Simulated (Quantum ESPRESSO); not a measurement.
## Quantum ESPRESSO run on Sb (Pm-3m, 1 atom in the cell): self-consistent single point

Method of the run: PBEsol, PSlibrary ultrasoft (PBE) pseudopotentials (plane waves; Quantum ESPRESSO).

Input as run:

```fortran
&CONTROL
 calculation = 'scf',
 prefix = 'run',
 outdir = './work',
 pseudo_dir = './',
 verbosity = 'high',
 tprnfor = .true.,
 tstress = .true.,
/
&SYSTEM
 ibrav = 0,
 nat = 1,
 ntyp = 1,
 ecutwfc = 30,
 ecutrho = 180,
 occupations = 'smearing',
 smearing = 'gauss',
 degauss = 0.0073499,
 input_dft = 'pbesol',
/
&ELECTRONS
 conv_thr = 1.0d-10,
 mixing_beta = 0.3,
/
ATOMIC_SPECIES
Sb   121.7600  Sb.pbe-n-rrkjus_psl.1.0.0.UPF
ATOMIC_POSITIONS {crystal}
Sb    0.000000000    0.000000000    0.000000000
K_POINTS {automatic}
11 11 11  0 0 0
CELL_PARAMETERS {bohr}
   5.809188182     0.000000000     0.000000000
   0.000000000     5.809188182     0.000000000
   0.000000000     0.000000000     5.809188182
```

Output, abridged:

```
     file Sb.pbe-n-rrkjus_psl.1.0.0.UPF: wavefunction(s)  5S renormalized

     Message from routine setup:
     using ibrav=0 with symmetry is DISCOURAGED, use correct ibrav instead
     G-vector sticks info
     --------------------
     sticks:   dense  smooth     PW     G-vecs:    dense   smooth      PW
     Sum         489     325    109                 8025     4385     847

     bravais-lattice index     =            0
     lattice parameter (alat)  =       5.8092  a.u.
     unit-cell volume          =     196.0407 (a.u.)^3
     number of atoms/cell      =            1
     number of atomic types    =            1
     number of electrons       =         5.00
     number of Kohn-Sham states=            7
     kinetic-energy cutoff     =      30.0000  Ry
     charge density cutoff     =     180.0000  Ry
     scf convergence threshold =      1.0E-10
     mixing beta               =       0.3000
     number of iterations used =            8  plain     mixing
     Exchange-correlation= PBESOL
                           (   1   4  10   8   0   0   0)

     crystal axes: (cart. coord. in units of alat)
               a(1) = (   1.000000   0.000000   0.000000 )
               a(2) = (   0.000000   1.000000   0.000000 )
               a(3) = (   0.000000   0.000000   1.000000 )

     reciprocal axes: (cart. coord. in units 2 pi/alat)
               b(1) = (  1.000000  0.000000  0.000000 )
               b(2) = (  0.000000  1.000000  0.000000 )
               b(3) = (  0.000000  0.000000  1.000000 )

     ./Sb.pbe-n-rrkjus_psl.1.0.0.UPF
     Pseudo is Ultrasoft + core correction, Zval =  5.0
     Using radial grid of 1243 points,  6 beta functions with:
     Q(r) pseudized with 0 coefficients

     atomic species   valence    mass     pseudopotential
     Sb                5.00   121.76000     Sb( 1.00)

     48 Sym. Ops., with inversion, found

   Cartesian axes

     site n.     atom                  positions (alat units)
         1        Sb     tau(   1) = (   0.0000000   0.0000000   0.0000000  )

   Crystallographic axes

     site n.     atom                  positions (cryst. coord.)
         1        Sb     tau(   1) = (  0.0000000  0.0000000  0.0000000  )

     number of k points=    56  Gaussian smearing, width (Ry)=  0.0073
                       cart. coord. in units 2pi/alat
        k(    1) = (   0.0000000   0.0000000   0.0000000), wk =   0.0015026
        k(    2) = (   0.0000000   0.0000000   0.0909091), wk =   0.0090158
        k(    3) = (   0.0000000   0.0000000   0.1818182), wk =   0.0090158
   [... 53 lines left out ...]

     Dense  grid:     8025 G-vectors     FFT dimensions: (  25,  25,  25)

     Smooth grid:     4385 G-vectors     FFT dimensions: (  24,  24,  24)

     Initial potential from superposition of free atoms

     starting charge       4.9994, renormalised to       5.0000

     Self-consistent Calculation

     iteration #  1     ecut=    30.00 Ry     beta= 0.30
     Davidson diagonalization with overlap

---- Real-time Memory Report at c_bands before calling an iterative solver
            65 MiB given to the printing process from OS
            15 MiB allocation reported by mallinfo(arena+hblkhd)
------------------
     ethr =  1.00E-02,  avg # of iterations =  6.1

     Threshold (ethr) on eigenvalues was too large:
     Diagonalizing with lowered threshold

     Davidson diagonalization with overlap

---- Real-time Memory Report at c_bands before calling an iterative solver
            72 MiB given to the printing process from OS
            38 MiB allocation reported by mallinfo(arena+hblkhd)
------------------
     ethr =  4.78E-05,  avg # of iterations =  5.6

     total energy              =     -19.78275751 Ry
     estimated scf accuracy    <       0.00238959 Ry

     iteration #  2     ecut=    30.00 Ry     beta= 0.30
     Davidson diagonalization with overlap

---- Real-time Memory Report at c_bands before calling an iterative solver
            72 MiB given to the printing process from OS
            39 MiB allocation reported by mallinfo(arena+hblkhd)
------------------
     ethr =  4.78E-05,  avg # of iterations =  1.1

     total energy              =     -19.78267121 Ry
     estimated scf accuracy    <       0.00115770 Ry

     iteration #  3     ecut=    30.00 Ry     beta= 0.30
     Davidson diagonalization with overlap

---- Real-time Memory Report at c_bands before calling an iterative solver
            74 MiB given to the printing process from OS
            39 MiB allocation reported by mallinfo(arena+hblkhd)
------------------
     ethr =  2.32E-05,  avg # of iterations =  1.3

     total energy              =     -19.78269281 Ry
     estimated scf accuracy    <       0.00000743 Ry

   [... 2 blocks of this kind left out ...]

     iteration #  6     ecut=    30.00 Ry     beta= 0.30
     Davidson diagonalization with overlap

---- Real-time Memory Report at c_bands before calling an iterative solver
            74 MiB given to the printing process from OS
            40 MiB allocation reported by mallinfo(arena+hblkhd)
------------------
     ethr =  3.95E-10,  avg # of iterations =  3.1

     total energy              =     -19.78269825 Ry
     estimated scf accuracy    <       0.00000010 Ry

     iteration #  7     ecut=    30.00 Ry     beta= 0.30
     Davidson diagonalization with overlap

---- Real-time Memory Report at c_bands before calling an iterative solver
            74 MiB given to the printing process from OS
            40 MiB allocation reported by mallinfo(arena+hblkhd)
------------------
     ethr =  3.95E-10,  avg # of iterations =  2.1

     End of self-consistent calculation

          k = 0.0000 0.0000 0.0000 (   515 PWs)   bands (ev):

    -5.7355  10.2319  10.2319  10.2319  13.9896  13.9896  15.1743

     occupation numbers
     1.0000   0.0000   0.0000   0.0000   0.0000   0.0000   0.0000

          k = 0.0000 0.0000 0.0909 (   530 PWs)   bands (ev):

    -5.6123   8.7691  10.3532  10.3532  14.0971  14.7280  16.2247

     occupation numbers
     1.0000   0.0000   0.0000   0.0000   0.0000   0.0000   0.0000

   [... 54 blocks of this kind left out ...]

     the Fermi energy is     6.7576 ev

!    total energy              =     -19.78269826 Ry
     estimated scf accuracy    <          3.0E-11 Ry
     smearing contrib. (-TS)   =      -0.00024678 Ry
     internal energy E=F+TS    =     -19.78245148 Ry

     The total energy is F=E-TS. E is the sum of the following terms:
     one-electron contribution =       4.16932810 Ry
     hartree contribution      =       0.36579792 Ry
     xc contribution           =     -12.10719023 Ry
     ewald contribution        =     -12.21038728 Ry

     convergence has been achieved in   7 iterations

     Forces acting on atoms (cartesian axes, Ry/au):

     atom    1 type  1   force =     0.00000000    0.00000000    0.00000000

     Total force =     0.000000     Total SCF correction =     0.000000

          total   stress  (Ry/bohr**3)                   (kbar)     P=       -4.96
  -0.00003368   0.00000000   0.00000000           -4.96        0.00        0.00
   0.00000000  -0.00003368   0.00000000            0.00       -4.96        0.00
   0.00000000   0.00000000  -0.00003368            0.00        0.00       -4.96

   JOB DONE.
```

The run converged in 7 iterations.

The starting cell comes from a database of computed structures (which also holds hypothetical and non-ambient phases and stackings), without a prior relaxation at this level. Its lattice was rescaled by up to half a per cent.
